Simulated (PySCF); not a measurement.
PySCF 2.14.0, HF/def2-svp: C[C@@H](N)[SiH2]N, 15 atoms. The geometry is a generated start, not checked to be a minimum at this level.

task: energy and gradient
basis: def2-svp
mol.max_memory: 7000 MB
mf.init_guess: minao (default)
mf.DIIS: CDIIS (default)
mf.diis_space: 8 (default)
mf.conv_tol: 1e-09 (default)
basis functions (reference run): 124

```xyz
15

C     -1.7104     0.3016    -0.5848
C     -0.3088     0.5153    -0.0135
N     -0.3249     0.3517     1.4573
Si     1.0297    -0.6364    -0.7718
N      2.3854    -0.6624     0.2712
H     -2.0789    -0.7131    -0.3928
H     -1.7215     0.4584    -1.6695
H     -2.4234     1.0067    -0.1427
H      0.0093     1.5421    -0.2277
H     -0.7102    -0.5646     1.6960
H     -0.9733     1.0288     1.8617
H      0.5122    -2.0218    -0.8333
H      1.4732    -0.1487    -2.0957
H      2.0049    -0.7057     1.2182
H      2.8368     0.2479     0.2276
```
Charge 0, spin multiplicity 1.

The reference run uses exact four-centre integrals. Each setting ran once; only counts and results are compared.

Settings tried, all else as in the reference:
- density fitting of J alone, exact K
- density fitting, auxbasis = autoaux
- density fitting
- density fitting, auxbasis = def2-universal-jfit

Q: Which of these stay within 1.0 meV/atom in energy, 10 meV/Å in forces (largest component) of the reference run?

A: Within it: density fitting; density fitting of J alone, exact K; density fitting, auxbasis = autoaux. Outside: density fitting, auxbasis = def2-universal-jfit.

| setting | energy against the reference | difference in forces (largest component) |
|---|---|---|
| density fitting | +0.17 meV/atom | 1.3 meV/Å |
| density fitting of J alone, exact K | −0.26 meV/atom | 1.6 meV/Å |
| density fitting, auxbasis = autoaux | +0.36 meV/atom | 2.8 meV/Å |
| density fitting, auxbasis = def2-universal-jfit | +3000 meV/atom | 2900 meV/Å |

Total energies are compared; such shifts often cancel in part in energy differences. def2-universal-jfit is made for Coulomb alone and misses functions that exchange needs. Also tried and not ranked: density fitting, auxbasis = def2-universal-jkfit (same energy as a listed run); COSX exchange (sgx_fit, pjs) with fitted J, mf.with_df.grids_level_i = 1, mf.with_df.grids_level_f = 1 (gradient came out as NaN); COSX exchange (sgx_fit, pjs) with fitted J, mf.with_df.grids_level_i = 1, mf.with_df.grids_level_f = 2 (default) (gradient came out as NaN); COSX exchange (sgx_fit, pjs) with fitted J, mf.with_df.grids_level_i = 1, mf.with_df.grids_level_f = 3 (gradient came out as NaN); COSX exchange (sgx_fit, pjs) with fitted J, mf.with_df.grids_level_i = 1, mf.with_df.grids_level_f = 4 (gradient came out as NaN). The tolerance is a choice made for this comparison.
